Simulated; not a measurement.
Base system: MgSe in the rock salt structure (space group Fm-3m, No. 225; a = 5.450 Å). Axes: x, y, z lie along the cube axes.

Level of theory: Kohn–Sham DFT with the PBEsol functional, run with PAW and 420 eV plane waves, scalar-relativistic without spin-orbit coupling.

For the base:

| Quantity | Result |
|---|---|
| Electron mass | 0.49 mₑ along k, 0.23 mₑ across (at X) |

Now apply this change: tensile biaxial strain of 1.50 % in the plane normal to [001], as in epitaxy on a mismatched substrate; the out-of-plane cell vector and the atoms relax.

How does this affect the out-of-plane strain?

The out-of-plane strain is -0.77 %.

How does this affect the in-plane stress?

The mean in-plane stress (compression positive) is -1.9 GPa.

What does the calculation give for the electron mass after the change?

The electron mass goes from 0.49 mₑ along k, 0.23 mₑ across (at X) to 0.46 mₑ along k, 0.24 mₑ across (at X).

The levels and masses belong to the bands next to the band gap. Effective masses come from finite differences of ±0.01 Å⁻¹. Along k means along the line from Γ to the band edge. Whether these cells are dynamically stable was not tested.
